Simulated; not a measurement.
The parent structure is BaSnO₃ in the cubic perovskite structure (space group Pm-3m, No. 221; a = 4.122 Å). Axes: x, y, z lie along the cube axes.

Now apply this change: tensile biaxial strain of 2.45 % in the plane normal to [001], as in epitaxy on a mismatched substrate; the out-of-plane cell vector and the atoms relax.

Levels (PAW): PBEsol (420 eV, without spin-orbit coupling); r2SCAN (500 eV, spin-orbit coupling left out); HSE06 (420 eV, scalar-relativistic without spin-orbit coupling).

At the geometry relaxed with PBEsol, these levels gave the following band gaps, in shuffled order: (a) 0.43 eV, (b) 2.13 eV, (c) 1.20 eV.

Question: Match each gap to its level.

Answer: (a) PBEsol; (b) HSE06; (c) r2SCAN.

Single points use the geometry relaxed with PBEsol. HSE06 gaps are upper bounds (no full band path). Stability against distortions was not tested.
